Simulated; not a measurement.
**YN: tensor shear ε_xy = +0.57 %**

Start from YN in the rock salt structure (space group Fm-3m, No. 225; a = 4.906 Å). Axes: x, y, z lie along the cube axes.

One thing is altered: a pure shear with ε_xy = ε_yx = 0.0057; the atoms relax in the strained cell.

Computed with PBE (plane waves to 420 eV, PAW, without spin-orbit coupling). k-mesh 12×12×12 (Γ-centred); smearing 0.05 eV (Fermi–Dirac).

```csv
quantity,base,changed,shift
volume per atom,14.76 Å³,14.76 Å³,0.00 Å³
space group,Fm-3m (No. 225),Immm (No. 71),–
shortest interatomic distance,2.453 Å,2.453 Å,0.000 Å
energy relative to the base (free energy F),0 meV/atom,+0.8 meV/atom,+0.8 meV/atom
"pressure (mean of the normal stresses, compression positive)",0.0 kbar,0.0 kbar,0.0 kbar
band gap,0.21 eV,0.19 eV,-0.026 eV
gap character,–,"indirect, Γ → X",–
"valence-band top at Γ (three highest levels, from the VBM)","0.00, 0.00, 0.00 eV","0.00, -0.03, -0.05 eV",–
"valley order (the lowest conduction-band minima on the path, energy above the VBM, named in the base's zone)",X along ⟨100⟩ 0.21 eV,X along [001] 0.19 eV; X along [100] 0.19 eV,–
"stress (xx, yy, zz, yz, xz, xy; compression positive)",–,"(0.01, 0.01, -0.01, 0.00, 0.00, -1.41) GPa",–
```

Whether these cells are dynamically stable was not tested. The zero or small gap of YN can change with the level of theory. k-point labels follow each cell's own Brillouin zone.

The program is a quantum-chemistry and plane-wave code.
